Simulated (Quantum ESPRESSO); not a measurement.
**Quick settings and what they miss: TaRu (P1, 2 atoms in the cell)**

Self-consistent single point.

```yaml
crystal:
  lattice:
    - [3.04096, 0.00000, 0.00000]
    - [0.00000, 3.04096, 0.00000]
    - [0.00000, 0.00000, 3.40983]
  atoms:
    - { symbol: Ta, position: [0.49891, 0.50490, 0.52055] }
    - { symbol: Ru, position: [0.00109, 0.99510, 0.97945] }
```

Method of the run: PBEsol, GBRV 1.5 ultrasoft (PBESOL) pseudopotentials (plane waves; Quantum ESPRESSO 7.5).

Base settings: ecutwfc = 40 Ry; ecutrho = 320 Ry; occupations = smearing; smearing = gaussian; degauss = 0.0036749 Ry; potentials = {Ta: ta_pbesol_v1.uspp.F.UPF, Ru: ru_pbesol_v1.2.uspp.F.UPF}; K_POINTS = automatic 7 7 7 1 1 1; conv_thr = 1e-09 Ry.

Tight run (finer mesh or higher cutoff; not a proven limit): ecutwfc: 40 Ry → 56 Ry; ecutrho: 320 Ry → 448 Ry; conv_thr: 1e-09 Ry → 7.3e-11 Ry; K_POINTS: automatic 7 7 7 1 1 1 → automatic 10 10 10 1 1 1. It gave Fermi level (on the code's own zero) 21.35 eV; pressure -3.45 GPa; largest force (vector length) 0.736 eV/Å.

Quick runs, as changes from the base:
- A: the base itself
- B: ecutwfc: 40 Ry → 28 Ry; ecutrho: 320 Ry → 224 Ry; conv_thr: 1e-09 Ry → 7.3e-06 Ry; K_POINTS: automatic 7 7 7 1 1 1 → automatic 4 4 4 1 1 1
- C: ecutwfc: 40 Ry → 32 Ry; ecutrho: 320 Ry → 256 Ry; K_POINTS: automatic 7 7 7 1 1 1 → automatic 6 6 6 1 1 1
- D: ecutwfc: 40 Ry → 24 Ry; ecutrho: 320 Ry → 192 Ry; pseudopotentials: {Ta: ta_pbesol_v1.uspp.F.UPF, Ru: ru_pbesol_v1.2.uspp.F.UPF} → {Ta: ta_lda_v1.uspp.F.UPF, Ru: ru_lda_v1.2.uspp.F.UPF}; K_POINTS: automatic 7 7 7 1 1 1 → automatic 6 6 6 1 1 1 [LDA (PZ)]
- E: ecutwfc: 40 Ry → 28 Ry; ecutrho: 320 Ry → 224 Ry; degauss: 0.0036749 Ry → 0.019992 Ry; K_POINTS: automatic 7 7 7 1 1 1 → automatic 8 8 8 1 1 1
- F: ecutwfc: 40 Ry → 20 Ry; ecutrho: 320 Ry → 160 Ry; smearing: gaussian → marzari-vanderbilt; degauss: 0.0036749 Ry → 0.0099958 Ry; K_POINTS: automatic 7 7 7 1 1 1 → automatic 4 4 4 1 1 1

Energies are extrapolated to zero smearing width, which holds to low order in the width alone (under cold and Methfessel-Paxton smearing the free energy itself is taken).

Dashes: pressure of B, not trusted under this conv_thr with d or f elements; energy of D, another energy zero.

† marks runs with another functional, U, potentials or spin treatment: their distance from the tight run is not a convergence error alone.

The count of work is k-points × plane waves × bands × iterations; it is no time. 

The starting cell comes from a database of computed structures (which also holds hypothetical and non-ambient phases and stackings), without a prior relaxation at this level. Its atoms were displaced at random from the sites of space group no. 123. Spin polarisation is off. In the base run, with a pressure of about -4 GPa the cell is away from its equilibrium volume at this level.

| run | energy less tight (meV/atom) | pressure less tight (GPa) | largest miss in a force vector (eV/Å) | count of work / tight |
|---|---|---|---|---|
| A | 30.8 | -0.95 | 0.139 | 0.19 |
| B | 260.3 | – | 0.104 | 0.013 |
| C | 100.9 | -2.50 | 0.117 | 0.085 |
| D† | – | -62.77 | 0.243 | 0.057 |
| E | 218.4 | -13.35 | 0.032 | 0.15 |
| F | 4179.1 | -203.48 | 0.529 | 0.011 |

Among the runs at the tight run's level, the energy misses run from 30.8 to 4179.1 meV/atom.
